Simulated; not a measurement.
# One base run on TiMo3 (P1, 4 atoms in the cell) and variants with one or two settings moved

```yaml
crystal:
  lattice:
    - [-1.58261, 2.21052, 4.47508]
    - [1.58261, -2.21052, 4.47508]
    - [1.58261, 2.21052, -4.47508]
  atoms:
    - { symbol: Ti, position: [0.50299, 0.00556, 0.50421] }
    - { symbol: Mo, position: [0.75477, 0.75117, 0.99760] }
    - { symbol: Mo, position: [0.23975, 0.24267, 0.99620] }
    - { symbol: Mo, position: [0.00248, 0.50060, 0.50199] }
```

Base run A: r2SCAN, PAW files made with PBE, self-consistent single point.

Its settings: kpoints.mp_grid.grid = 4 5 6; hamiltonian.xc = r2scan; hamiltonian.pseudopotentials = {kind: paw} (the program's default PAW files); scf.occupations.method = cold; scf.occupations.width = 0.05 eV.

The starting cell comes from a database of computed structures (which also holds hypothetical and non-ambient phases and stackings), without a prior relaxation at this level. Its atoms were displaced at random from the sites of space group no. 71. Spin polarisation is off. The program's pressure includes its estimate of the finite-basis (Pulay) stress. Without a gap this mesh is coarse (it stands for a supercell whose shortest vector is 18 Å).

ΔF is the free energy per atom less that of run A. 

These are the values that this program gave, and no reference. The shifts in runs B and E hold for this coarse mesh and can differ on a denser one.

Runs:
- B: scf.occupations.width: 0.05 eV → 0.3 eV
- C: parallel starting moments (1.5 0 0 0 μB); magnetization.spin_polarized: default → true
- D: crystal.symmetry.detect: default → false
- E: scf.occupations.method: cold → tetrahedron; scf.occupations.width: 0.05 eV → default
- F: scf.convergence.dr2_threshold: default (1e-07 eV) → 1e-12 eV
- G: scf.mixing.preconditioner: default (the program chose Kerker) → kerker; scf.mixing.q_tf: default → 0.2
- H: scf.self_checks: default → high

```csv
run,ΔF (meV/atom),pressure (GPa),largest force (eV/Å)
A,0.00,-0.60,0.410
B,2.4,-0.65,0.472
C,0.00,-0.60,0.410
D,0.00,-0.60,0.410
E,-5.7,-0.52,0.439
F,0.00,-0.60,0.410
G,0.00,-0.60,0.410
H,0.00,-0.60,0.410
```

Run E against A: The free energy falls by 5.7 meV/atom, the pressure stays near -0.52 GPa while the xx stress (positive for compression) goes from -0.79 to -0.47 GPa and the largest force goes from 0.410 to 0.439 eV/Å.

Run B against A: The free energy goes up by 2.4 meV/atom, the pressure stays near -0.65 GPa while the xx stress (positive for compression) goes from -0.79 to -1.24 GPa and the largest force goes from 0.410 to 0.472 eV/Å.

Keys are those of the program.
